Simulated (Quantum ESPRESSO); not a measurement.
Checking a run of Quantum ESPRESSO on YAl3 (R-3m, 12 atoms in the cell). The aim is a self-consistent single point with DFT, LDA (PW92), plane waves, PseudoDojo standard norm-conserving (LDA) pseudopotentials.

Cell that was meant: a = 7.8519 Å, b = 7.8519 Å, c = 7.8519 Å, α = 46.53°, β = 46.53°, γ = 46.53°.

Part of the input:

```fortran
 ibrav = 5
 celldm(1) = 14.83793206
 celldm(4) = 0.6880262274
 nat = 11
 ntyp = 2
 ecutwfc = 75
 occupations = 'smearing'
```

Log, with long lists cut:

```
     G-vector sticks info
     --------------------
     sticks:   dense  smooth     PW     G-vecs:    dense   smooth      PW
   [... lines left out ...]
                       cart. coord. in units 2pi/alat
        k(    1) = (   0.0000000   0.0000000   0.0000000), wk =   0.0312500
        k(    2) = (  -0.3164944  -0.1827281   0.0936378), wk =   0.1250000
        k(    3) = (   0.6329887   0.3654562  -0.1872757), wk =   0.0625000
   [... 21 lines left out ...]

     Dense  grid:   137785 G-vectors     FFT dimensions: (  81,  81,  81)

     Initial potential from superposition of free atoms

     starting charge      56.9711, renormalised to      57.0000
     Self-consistent Calculation

     iteration #  1     ecut=    75.00 Ry     beta= 0.50

     Threshold (ethr) on eigenvalues was too large:
     Diagonalizing with lowered threshold

     total energy              =    -283.17276258 Ry
     estimated scf accuracy    <       0.17807309 Ry

     iteration #  2     ecut=    75.00 Ry     beta= 0.50

     total energy              =    -283.17307983 Ry
     estimated scf accuracy    <       0.31188669 Ry

     iteration #  3     ecut=    75.00 Ry     beta= 0.50

     total energy              =    -283.22287613 Ry
     estimated scf accuracy    <       0.01399979 Ry

   [... 7 blocks of this kind left out ...]

     iteration # 11     ecut=    75.00 Ry     beta= 0.50

     total energy              =    -283.22494009 Ry
     estimated scf accuracy    <          5.3E-09 Ry

     iteration # 12     ecut=    75.00 Ry     beta= 0.50
     End of self-consistent calculation

     the Fermi energy is     7.7163 ev

!    total energy              =    -283.22494009 Ry
     estimated scf accuracy    <          3.9E-10 Ry
     smearing contrib. (-TS)   =      -0.00350213 Ry
     internal energy E=F+TS    =    -283.22143796 Ry

     convergence has been achieved in  12 iterations

     Forces acting on atoms (cartesian axes, Ry/au):

     atom    1 type  1   force =    -0.00000000    0.00162851   -0.00319477
     atom    2 type  1   force =     0.00000000   -0.00162851    0.00319477
     atom    3 type  1   force =     0.00000000    0.00000000    0.00000000
     atom    4 type  2   force =     0.00423402    0.00331920   -0.00095343
   [... lines left out ...]

     Total force =     0.020266     Total SCF correction =     0.000015

          total   stress  (Ry/bohr**3)                   (kbar)     P=      -31.64
  -0.00023410   0.00000000   0.00000000          -34.44        0.00        0.00
  -0.00000000  -0.00014139   0.00009026           -0.00      -20.80       13.28
  -0.00000000   0.00009026  -0.00026971           -0.00       13.28      -39.68

   JOB DONE.
```

Task: Is anything amiss in this input, and did it matter?

Result: The run is not sound. The fault is an atom count that does not match the list of atoms. The program trusts the stated count: too many runs off the end of the list, too few drops the atoms past the count, here with only a warning and no stop. To fix it, make the count match the list. The run converged in 12 iterations without an error; against the sound input the pressure goes from -3.36 to -3.16 GPa and the largest force goes from 0.093 to 0.296 eV/Å. The full log also holds: “Warning: card AL    0.50000000    0.00000000    0.50000000 ignored”.

An input that runs soundly differs in these lines (not the only fix; some lines may just follow from the change or write a value another way):
```diff
- nat = 11
+ nat = 12
```

With that input, the run converged in 15 iterations: free energy E − TS -3919.6945 eV; Fermi level (on the code's own zero) 8.70 eV; pressure -3.36 GPa; largest force (vector length) 0.093 eV/Å (DFT, LDA (PW92), plane waves, PseudoDojo standard norm-conserving (LDA) pseudopotentials).

On the sound input: the starting cell comes from a database of computed structures (which also holds hypothetical and non-ambient phases and stackings), without a prior relaxation at this level. With a pressure of about -3 GPa the cell is away from its equilibrium volume at this level.
